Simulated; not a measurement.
Start from an 18-atom supercell of TaSi₂ (space group P6_222, No. 180; a = 4.759 Å, c = 6.561 Å) at its relaxed geometry.

Level of theory: Kohn–Sham DFT with the PBEsol functional, run with PAW and 420 eV plane waves, spin-orbit coupling left out.

One neutral defect a cell, atoms relaxed at fixed cell.

One change was made to it. Results:

```csv
quantity,base,after
pressure,0.0 GPa,-2.3 GPa
largest displacement of a host atom from its site in the perfect cell,–,0.02 Å
```

Q: Name the change that was made.
(A) W on a Ta site
(B) Ta vacancy
(C) Si vacancy
(D) Si interstitial (started 1.71 Å from the nearest host atom)
(E) Ta on a Si site (antisite)

A: A, W on a Ta site. For comparison, the pressure in the other runs: Si vacancy gives -1.5 GPa; Ta vacancy gives -3.2 GPa; Ta on a Si site (antisite) gives 6.3 GPa; Si interstitial (started 1.71 Å from the nearest host atom) gives 14.6 GPa.

The cell is small, so the values are those of an ordered compound at a high defect concentration; dilute-limit values will differ. The Si vacancy started with the host atoms on their perfect-crystal sites; the other defects started slightly shaken. All final runs are without spin polarisation. An odd electron count without spin: Ta5WSi12, Ta5Si12 and Ta7Si11.
